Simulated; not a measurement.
Given:

```
CELL_PARAMETERS angstrom
      3.92305     0.00000     0.00000
      0.00000     3.92305     0.00000
      0.00000     0.00000     3.92305
ATOMIC_POSITIONS crystal
  Pb 0.00000 0.00000 0.00000
  Ti 0.50000 0.50000 0.50000
  O  0.00000 0.50000 0.50000
  O  0.50000 0.50000 0.00000
  O  0.50000 0.00000 0.50000
```

No spin polarisation.

Computed with an electronic-structure code, r2SCAN, PAW, cutoff 500 eV, no SOC. Settings: 8×8×8 k-points, 0.05 eV Fermi–Dirac smearing.

### Question
Predict the width of the top valence band, gap character and hole mass.

### Answer
Width of the top valence band: 1.34 eV
Gap character: indirect, X to Γ (1.908 eV), though nearly degenerate with the direct gap at X (1.913 eV)
Hole mass (principal values): 0.24, 0.76, 0.76 mₑ

With Pb present, leaving out spin-orbit coupling can shift gaps and masses markedly. Effective masses come from finite differences of ±0.01 Å⁻¹. This is the cubic perovskite phase at 1.8 GPa, held in its symmetry; at room temperature and ambient pressure PbTiO3 is tetragonal. Run without spin polarisation: TiPbO3.
